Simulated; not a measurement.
**Au, response to strain**

The reference is Au in the fcc (Cu type) structure (space group Fm-3m, No. 225; a = 4.1579 Å; relaxed with 0.1 eV smearing). Axes: x, y, z lie along the cube axes.

Strains are applied to the cell and any free atomic positions relax.

Computed with plane-wave PAW DFT at the PBE level (unnamed code 420 eV), without spin-orbit coupling.

Candidates:
(a) uniaxial strain ε_zz = +1.50 %
(b) uniaxial strain ε_zz = −2.50 %
(c) uniaxial strain ε_zz = −2.00 %
(d) uniaxial strain ε_zz = +1.00 %

Notes on the quantities. energy relative to the base: free energy F.

Question: Order them by energy relative to the base, highest first.

Answer: (b) uniaxial strain ε_zz = −2.50 % (+5.6 meV/atom), (c) uniaxial strain ε_zz = −2.00 % (+3.5 meV/atom), (a) uniaxial strain ε_zz = +1.50 % (+1.8 meV/atom), (d) uniaxial strain ε_zz = +1.00 % (+0.8 meV/atom)

Whether these cells are dynamically stable was not tested.
